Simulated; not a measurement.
MgH2 (rutile type), cell Mg24H48, at 150 K and a fixed volume of 10.28 Å³/atom (total pressure 0.6 GPa in the classical run, on this k-sampling), with masses H 2.014 u (other elements natural). The numbers are results of PBE (plane waves, PAW), not measurements. k-points: Γ only. The nuclei were sampled twice by Langevin dynamics: as classical particles (1.8 ps), and as quantum particles by path-integral MD with a ring of 15 beads (0.4 ps). The classical run's thermal shifts were scaled from its mean of 149 K to the target. k_BT = 12.9 meV.

Are classical nuclei good enough here for the energy, the pressure and the H atoms' spread?

The quantum kinetic energy is 2.70 times 3k_BT/2; the total energy differs by +66 ± 1 meV/atom and the pressure by +0.99 ± 0.02 GPa. U_iso of H goes from 0.0064 Å² to 0.015 Å². Classical nuclei miss much here.
